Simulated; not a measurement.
## Habitual settings against a tight run: Tl₂InGaF₆ (Fm-3m, 10 atoms in the cell)

Self-consistent single point.

```yaml
crystal:
  lattice:
    - [0.00000, 4.45033, 4.45033]
    - [4.45033, 0.00000, 4.45033]
    - [4.45033, 4.45033, 0.00000]
  atoms:
    - { symbol: Tl, position: [0.25000, 0.25000, 0.25000] }
    - { symbol: Tl, position: [0.75000, 0.75000, 0.75000] }
    - { symbol: In, position: [0.00000, 0.00000, 0.00000] }
    - { symbol: Ga, position: [0.50000, 0.50000, 0.50000] }
    - { symbol: F, position: [0.28655, 0.71345, 0.71345] }
    - { symbol: F, position: [0.71345, 0.28655, 0.28655] }
    - { symbol: F, position: [0.71345, 0.28655, 0.71345] }
    - { symbol: F, position: [0.28655, 0.71345, 0.28655] }
    - { symbol: F, position: [0.71345, 0.71345, 0.28655] }
    - { symbol: F, position: [0.28655, 0.28655, 0.71345] }
```

Method of the run: PBEsol, default PAW files made with PBE (plane waves).

Base settings: basis.ecutwfc = 420 eV; kpoints.mp_grid.grid = 5 5 5; hamiltonian.xc = pbesol; hamiltonian.pseudopotentials = {kind: paw} (the program's default PAW files); scf.occupations.method = fixed.

Tight run (finer mesh or higher cutoff; not a proven limit): basis.ecutwfc: 420 eV → 590 eV; kpoints.mp_grid.grid: 5 5 5 → 7 7 7; scf.convergence.dr2_threshold: default (1e-07 eV) → 1e-09 eV. It gave top of the valence band (on the code's own zero) 5.53 eV; gap on the k-point mesh 2.29 eV; pressure -0.12 GPa; largest force (vector length) 0.151 eV/Å.

Quick runs, as changes from the base:
- A: the base itself
- B: basis.ecutwfc: 420 eV → 250 eV; kpoints.mp_grid.grid: 5 5 5 → 1 1 1; scf.occupations.method: fixed → methfessel_paxton; scf.occupations.width: default → 0.272 eV
- C: basis.ecutwfc: 420 eV → 335 eV; kpoints.mp_grid.grid: 5 5 5 → 2 2 2; scf.occupations.method: fixed → fermi_dirac; scf.occupations.width: default → 0.5 eV

Energies are extrapolated to zero smearing width, which holds to low order in the width alone.

Gaps are read on each run's own mesh, which may miss the band edges.

The count of work is k-points × plane waves × bands × iterations; it is no time. 

Pressures in the table are the program's without its Pulay estimate, at a fixed set of plane waves; the tight run's value above holds the estimate.

The starting cell comes from a database of computed structures (which also holds hypothetical and non-ambient phases and stackings), without a prior relaxation at this level. Its lattice was rescaled by a random factor within 2.5 % of one. Spin-orbit coupling is off.

```csv
run,energy less tight (meV/atom),pressure less tight (GPa),largest miss in a force vector (eV/Å),gap on the mesh less tight (eV),count of work / tight
A,4.1,-0.45,0.002,0.117,0.27
B,1904.6,-95.35,1.515,2.532,0.012
C,139.9,-9.66,0.042,0.673,0.059
```

Among the runs at the tight run's level, the energy misses run from 4.1 to 1904.6 meV/atom.

Left out of this page: 1 run of the series unsound by tests on forces, stress, charge or solver warnings; 1 run of the series outside the window shown, repeating another row's setting, or not comparable; 1 run of the series with a known weakness of the program.

Keys are those of the program.
